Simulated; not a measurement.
Take KNbO3 (space group P4mm, No. 99) as the base.

```yaml
crystal:
  lattice:
    - [3.97498, 0.00000, 0.00000]
    - [0.00000, 3.97498, 0.00000]
    - [0.00000, 0.00000, 4.11021]
  atoms:
    - { symbol: Nb, position: [0.50000, 0.50000, 0.45275] }
    - { symbol: K, position: [0.00000, 0.00000, 0.93551] }
    - { symbol: O, position: [0.50000, 0.50000, 0.90125] }
    - { symbol: O, position: [0.50000, 0.00000, 0.40825] }
    - { symbol: O, position: [0.00000, 0.50000, 0.40825] }
```

Cartesian axes are those of the cell as printed.

Calculations: plane-wave PAW DFT at the r2SCAN level (unnamed code 500 eV), no SOC, earlier PAW set.

It is then changed as follows: uniaxial strain ε_yy = +1.43 %, all other strain components held at zero; the atoms relax in the strained cell.

**Question.** Predict the stress tensor and what it implies for the stiffness.

**Answer.** Stress of the strained cell less that of the base (GPa, compression positive):
```
  -1.23    0.00    0.00
   0.00   -5.09    0.00
   0.00    0.00   -1.01
```

Then −Δσ_ii/ε with ε = 0.0143 gives secant stiffness values (nonlinear terms included at this strain): C22 ≈ 356 GPa, C12 ≈ 86 GPa and C23 ≈ 70 GPa.

No phonon test of stability was made. This is not the structure that KNbO3 has at room temperature and ambient pressure.
